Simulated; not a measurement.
The parent structure is Se (space group P3_121, No. 152; a = 4.5345 Å, c = 5.0415 Å; made of chains).

The other end (x = 1) is Te (space group P3_121, No. 152; made of chains): 35.12 Å³/atom, gap 0.23 eV.

The values are results of PBE, spin-orbit coupling left out, not measurements.

Base values:

```
Item                             Value
-----------------------------  -------
Shortest interatomic distance  2.400 Å
```

Modification: a fraction x = 0.667 of the Se sites is given to Te, ordered in a cell of 6 atoms (starting symmetry P2) and fully relaxed.

Tabulated Pauling electronegativity and covalent radius: Se 2.55, 1.20 Å; Te 2.10, 1.38 Å.

Starting cell:

```yaml
crystal:
  lattice:
    - [-2.35161, 4.07311, 0.00000]
    - [0.00000, 0.00000, -5.22899]
    - [-7.05484, -4.07311, 0.00000]
  atoms:
    - { symbol: Se, position: [0.89093, 0.16667, 0.89093] }
    - { symbol: Te, position: [0.39093, 0.16667, 0.39093] }
    - { symbol: Te, position: [0.21814, 0.83333, 0.00000] }
    - { symbol: Te, position: [0.71814, 0.83333, 0.50000] }
    - { symbol: Te, position: [0.39093, 0.50000, 0.60907] }
    - { symbol: Se, position: [0.89093, 0.50000, 0.10907] }
```

### Question
What happens to the gap character?

### Answer
The gap character (in this cell's own zone, which can be folded) is indirect, E → C₂–Y₂ (33 % along).

### Question
How does this affect the shortest interatomic distance?

### Answer
The shortest interatomic distance increases by 0.068 Å, from 2.400 Å to 2.468 Å.

These are small ordered cells, not random alloys; other orderings at the same x differ. With Te present, leaving out spin-orbit coupling can change the band edges. Whether these cells are dynamically stable was not tested. No dispersion term is included, though the crystal is made of layers, chains or molecules, so its spacings can come out too wide. The zero or small gap of Te2Se and Te can change with the level of theory. Labels are those of the standard path for the cell's own space group.
